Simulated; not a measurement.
**CaClF, pressure series**

Base system: CaClF (space group P4/nmm, No. 129; a = 3.907 Å, c = 6.959 Å).

Cell and atoms are relaxed at each pressure.

Method: Kohn–Sham DFT with the PBE functional, run with PAW and 420 eV plane waves, no spin-orbit coupling.

```
pressure (GPa)  volume per atom (Å³/atom)
--------------  -------------------------
0                                  17.704
0.3                                17.594
0.7                                17.450
1.5                                17.194
3                                  16.783
5                                       ?
7.5                                15.824
10                                 15.400
```

Problem. Fit the third-order Birch–Murnaghan form P(V) = (3B₀/2)[(V₀/V)^(7/3) − (V₀/V)^(5/3)]·[1 + (3/4)(B₀′ − 4)((V₀/V)^(2/3) − 1)] (squares taken in P) to the rows shown and predict the withheld row.

Solution. Least squares on the printed values gives V₀ = 17.697 Å³/atom, B₀ = 48.8 GPa, B₀′ = 5.6; this predicts 16.312 Å³/atom, and the run gives 16.318 Å³/atom, 0.006 higher.

Load acts through the strain it causes; cell and atoms are relaxed under it. Stability against distortions was not tested. No other phases were tried under pressure.
